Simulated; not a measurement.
## Point defect Si interstitial in metastable Si (P6_3/mmc)

All values below come from PBE, PAW (plane waves to 420 eV). A supercell of 96 sites (3×2×2 repeats of a cell of 8 atoms) was used; the energies come from a 2×2×2 shifted sampling of its zone. Site at the start: void with 6Si nearest, no. 1. Charged cells carry a point-charge image correction with potential alignment at far atoms. Dielectric constants: PBE linear response of the host. A cell of this size leaves errors of a few tenths of an eV.  Spin–orbit coupling is left out. Each state is the lowest found from its start.

Formation energies E_f are given with the Fermi level at the valence-band maximum. Chemical conditions: host crystal and elements as references (Δμ(Si) = 0.011 eV; only phases computed here count, gases as isolated molecules at 0 K). Reference phases: Si: silicon.

The name describes the start; the neighbours show where the atoms ended.

Charges with a result: +2, +1, 0, −1, −2. Others weren't obtained, and one of them could lie lower, also by skipping a charge.

```csv
charge,moment (μB),largest move off a lattice site (Å),neighbours of the last Si atom of the defect at the end (Å),image correction with alignment (eV),"E_f, host crystal and elements as references (eV)",above the lowest spin state (eV)
+2†,not spin-polarised,0.08,"Si 2.58, Si 2.58, Si 2.59, Si 2.59, Si 2.59, Si 2.59",0.66,–,0.00
+1†,1.0,0.09,"Si 2.57, Si 2.57, Si 2.57, Si 2.57, Si 2.62, Si 2.62",0.23,–,0.00
0†,not spin-polarised,0.11,"Si 2.55, Si 2.55, Si 2.55, Si 2.55, Si 2.69, Si 2.69",0.00,3.48,0.00
−1†,quenched,0.19,"Si 2.46, Si 2.47, Si 2.47, Si 2.48, Si 2.49, Si 2.49",-0.03,–,0.00
−2†,not spin-polarised,0.19,"Si 2.48, Si 2.48, Si 2.49, Si 2.49, Si 2.49, Si 2.49",0.12,–,0.00
−2†,0.0,0.19,"Si 2.48, Si 2.48, Si 2.49, Si 2.49, Si 2.49, Si 2.49",0.12,–,0.00
```

† Not settled in this cell, so no level is given: charge +2: level within 0.1 eV of a band edge or past it; charge +1: carriers not clearly localised; charge 0: carriers not clearly localised, level within 0.1 eV of a band edge or past it; charge −1: a level filled in part, carriers not clearly localised, level within 0.1 eV of a band edge or past it; charge −2: carriers not clearly localised, level within 0.1 eV of a band edge or past it.

Starting moments that weren't kept: charge −1 began with 1 μB and ended with 0.0; charge −2 began with 2 μB and ended with 0.0.

No other site or start that was run ended lower by more than 0.1 eV.

Flagged in the runs: a doubtful potential alignment, a host whose relaxation on this sampling wasn't shown to rest.
